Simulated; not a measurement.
Hypothetical rock salt CrGe: non-magnetic

The parent structure is CrGe in the rock salt structure (space group Fm-3m, No. 225; a = 4.9335 Å; ferromagnetic; a hypothetical phase, not in the database extracts checked).

Perturbation: spin polarisation is switched off and the cell is relaxed again.

Method: DFT with PBEsol, PAW potentials and a 420 eV plane-wave cutoff, no spin-orbit coupling. Γ-centred 17×17×17 mesh, Fermi–Dirac width 0.05 eV, for the changed cell.

| quantity | base | changed | shift |
|---|---|---|---|
| volume per atom | 15.01 Å³ | 14.30 Å³ | -0.705 Å³ |
| lattice parameter a | 4.933 Å | 4.855 Å | -0.078 Å |
| space group (of the atoms, moments ignored) | Fm-3m (No. 225) | Fm-3m (No. 225) | – |
| shortest interatomic distance | 2.467 Å | 2.428 Å | -0.039 Å |
| energy relative to the base (σ→0) (to 0.01 eV only: unlike meshes or grids) | 0.00 eV/atom | +0.18 eV/atom | +0.18 eV/atom |
| band gap | zero | zero | – |

Final structure:

```
CELL_PARAMETERS angstrom
      0.00000     2.42752     2.42752
      2.42752     0.00000     2.42752
      2.42752     2.42752     0.00000
ATOMIC_POSITIONS crystal
  Ge 0.00000 0.00000 0.00000
  Cr 0.50000 0.50000 0.50000
```

Magnetic orders other than the ferromagnetic one were not ruled out. No phonon test of stability was made. Spin-polarised in the final run: base; the other runs are not. The non-magnetic state has a high density of states at the Fermi level and lies above the ferromagnetic one, so rock salt CrGe is magnetic at this level of theory.
